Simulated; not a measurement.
V_S in BeS (F-43m): one set of geometries, relaxed with PBE, evaluated (PAW, plane waves to 420 eV, 500 eV under r2SCAN) with PBE, r2SCAN.

Details: 64-site cell; 2×2×2 shifted k-points; start: the S site; charged states image-corrected; energies good to tenths of an eV.

| quantity | PBE | r2SCAN |
|---|---|---|
| host gap (eV) | 3.15 | 3.60 |
| ε(+2/+1) above the VBM (eV) | 1.53 | 1.77 |
| ε(+1/0) above the VBM (eV) | 1.56 | 1.91 |
| ε(0/−1) above the VBM (eV) | not bound | not settled |
| largest moment on one atom at charge +1 (μB) | 0.04 | 0.04 |
| neutral formation energy against S8 molecule in a box (eV) | 4.95 | 5.46 |

PBE narrows the gap by 0.45 eV against r2SCAN, the highest level run, and puts the levels shown 0.29 eV lower above the valence-band maximum on average (from the rounded values).

"Not bound" means that the carrier spreads over host band states in this cell; a shallow level, bound over tens of ångströms, can't be resolved here.

The program is a first-principles code.
